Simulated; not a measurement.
# Band edges of BaSnO3 (Pm-3m) under biaxial stress in the (001) plane

Cell and atoms are relaxed with PBEsol to each stress (compression positive); bands and masses by PBEsol with spin-orbit coupling, rigid bands (plane waves, PAW). Strains are changes of length against the unloaded cell.

```
CELL_PARAMETERS angstrom
      4.12190     0.00000     0.00000
      0.00000     4.12190     0.00000
      0.00000     0.00000     4.12190
ATOMIC_POSITIONS crystal
  Ba 0.50000 0.50000 0.50000
  Sn 0.00000 0.00000 0.00000
  O  0.00000 0.50000 0.00000
  O  0.50000 0.00000 0.00000
  O  0.00000 0.00000 0.50000
```

```tsv
stress (GPa)	strain [001] (%)	strain [100] (%)	gap (eV)	mₑ* [001]	mₑ* [100]	mₕ* [001]	mₕ* [100]
-2.00	-0.38	0.65	0.744	0.164	0.162	1.67	2.1
-1.00	-0.19	0.32	0.802	0.167	0.166	1.78	2.0
0	0	0	0.858	0.170	0.170	1.92	1.92
1.00	0.18	-0.31	0.911	0.173	0.174	2.1	1.83
2.00	0.37	-0.61	0.959	0.176	0.177	2.3	1.73
```

[001] is the normal of the loaded plane; [010] strains as [100]. Masses are conductivity masses at 300 K in electron masses.

Task: From the two loads next to zero, find the biaxial modulus and the ratio of out-of-plane to in-plane strain.

Result: Between -1.00 and 1.00 GPa the strain along [100] changes by -0.63 % and that along [001] by 0.37 %. The modulus is 2.00/0.0063 = 320 GPa and the ratio of the strains 0.59 (PBEsol, atoms relaxed). For a cubic (001) plane the ratio is 2C₁₂/C₁₁ and the modulus C₁₁ + C₁₂ − 2C₁₂²/C₁₁, which gives C₁₁ ≈ 280 GPa and C₁₂ ≈ 83 GPa.

Task: How fast does the gap move on either side of zero load?

Result: Under tension, (0.802 − 0.858) eV over -1.00 GPa = 56 meV/GPa; under compression, (0.911 − 0.858) eV over 1.00 GPa = 53 meV/GPa, or about -17 eV per unit strain. The two slopes part by 3 meV/GPa; each band edge is resolved to about 0.0016 eV, so the three rows around zero load alone hardly tell them apart.

Masses are those of dilute carriers in rigid bands with one relaxation time, without polarons. Third decimals of gaps are kept for the arithmetic. Every relaxation keeps the starting phase (space group P4/mmm under this load), so a transition, a distortion that breaks the symmetry or fracture can't show.
